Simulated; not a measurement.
Partial pair distribution functions of a relaxed model of amorphous silicon oxynitride (Si45O18N48), broadened by 0.06 Å; density 2.75 g/cm³. The numbers are results of PBE, scalar-relativistic without spin-orbit coupling (plane waves to 420 eV, PAW), not measurements.

Preparation: random packing, a CHGNet melt and quench, and a DFT relaxation. O and N atoms were pushed apart under 1.9 Å during the dynamics, to hinder bonds among them. The hot cell started wider than the set density and was brought back towards it in steps. It is the lowest in DFT energy of 2 quenches. It is a model cell: composition and starting density were chosen by hand, and all elements were melted together. No dispersion term was used. A short ab initio anneal came between quench and relaxation. Its density started from a set value of 2.69 and ended at 2.75 g/cm³. The quench (nominally 600 K/ps over its main leg) was far faster than any real one, so the model tends to hold more defects than a real film. Values belong to this one cell and scatter from quench to quench. Volume and shape were free in the relaxation.

```
r (Å)  g Si-N  g Si-O  g Si-Si  g O-O
-----  ------  ------  -------  -----
1.40     0.00    0.01     0.00   0.00
1.50     0.09    0.68     0.00   0.00
1.60     1.77    7.30     0.00   0.00
1.70     9.35    8.03     0.00   0.00
1.80     9.20    1.52     0.00   0.00
1.90     2.06    0.14     0.00   0.00
2.00     0.16    0.00     0.00   0.00
2.10     0.05    0.00     0.01   0.00
2.20     0.01    0.00     0.13   0.00
2.30     0.06    0.00     0.14   0.02
2.40     0.03    0.00     0.75   0.67
2.50     0.01    0.03     1.11   1.83
2.60     0.08    0.13     0.49   3.35
2.70     0.19    0.12     0.88   3.37
2.80     0.14    0.25     1.50   1.22
2.90     0.26    0.25     2.54   0.80
3.00     0.31    0.57     3.01   0.37
3.10     0.36    0.71     2.66   0.78
3.20     0.68    0.86     2.04   0.99
3.30     1.13    1.29     1.47   0.72
3.40     1.41    1.65     0.88   1.19
3.50     1.38    1.56     0.27   1.05
3.60     1.11    1.08     0.14   1.46
3.70     0.96    0.84     0.15   1.07
3.80     0.99    1.30     0.29   0.30
3.90     1.25    1.55     0.50   0.69
4.00     1.71    1.32     0.81   1.17
4.10     1.56    1.27     0.58   1.04
4.20     1.53    1.58     0.67   1.35
4.30     1.37    1.84     0.81   1.40
4.40     1.32    1.31     1.25   0.71
4.50     1.21    1.15     1.10   0.65
4.60     0.96    0.89     1.08   1.10
4.70     0.93    0.76     1.14   1.33
4.80     0.82    0.67     1.25   0.73
4.90     0.59    0.82     1.17   1.18
5.00     0.60    0.64     1.16   1.06
5.10     0.48    0.78     0.99   0.94
5.20     0.52    0.77     0.92   0.94
5.30     0.62    0.82     1.02   0.68
```

Within 2.12 Å each Si has 3.13 N neighbours on average.
